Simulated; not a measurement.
Take BP in the zinc blende structure (space group F-43m, No. 216; a = 4.520 Å) as the base.

Structures relaxed with PBEsol/PAW, no spin-orbit coupling.

Base:

Simulated powder pattern, Cu Kα1, λ = 1.54056 Å (kinematic, ideal powder, no thermal factors, no anomalous dispersion; the 14 strongest lines at most, above 2 %, up to 2θ = 90°):

```tsv
2θ (°)	I/Imax (%)	hkl
34.33	100	(111)
39.85	25	(200)
57.63	43	(220)
68.83	35	(311)
72.36	5.8	(222)
85.94	7.1	(400)
```

Perturbation: the cell is scaled by 1.0050 in all directions; the atoms relax in the strained cell.

After the change:

Simulated powder pattern, Cu Kα1, λ = 1.54056 Å (kinematic, ideal powder, no thermal factors, no anomalous dispersion; the 14 strongest lines at most, above 2 %, up to 2θ = 90°):

| 2θ (°) | d (Å) | I/Imax (%) | hkl |
|---|---|---|---|
| 34.16 | 2.623 | 100 | (111) |
| 39.65 | 2.271 | 25 | (200) |
| 57.32 | 1.606 | 43 | (220) |
| 68.44 | 1.370 | 35 | (311) |
| 71.94 | 1.311 | 5.8 | (222) |
| 85.41 | 1.136 | 7.1 | (400) |

The indices refer to the base's conventional cell; one index is shown for lines that coincide.

Stability against distortions was not tested.
